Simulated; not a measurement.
The parent structure is GaAs in the zinc blende structure (space group F-43m, No. 216; a = 5.659 Å).

Perturbation: a fraction x = 0.25 of the Ga sites is given to In, ordered in a cell of 8 atoms (starting symmetry P-4m2) and fully relaxed.

Levels (PAW, earlier PAW set): PBEsol (420 eV, no spin-orbit coupling); HSE06 (420 eV, no SOC); PBEsol+SOC (420 eV, noncollinear with spin-orbit coupling).

At the geometry relaxed with PBEsol, these levels gave the following band gaps, in shuffled order: (a) 0.08 eV, (b) zero, (c) 0.98 eV.

### Question
Match each gap to its level.

### Answer
(a) PBEsol; (b) PBEsol+SOC; (c) HSE06.

Single points use the geometry relaxed with PBEsol. The spin-orbit shifts are approximate. These are small ordered cells, not random alloys; other orderings at the same x differ. No phonon test of stability was made. The runs without spin-orbit coupling are not spin-polarised. Gaps under 0.05 eV, about the width of the smearing, are given as zero. The zero or small gap of InGa3As4 and InAs can change with the level of theory.
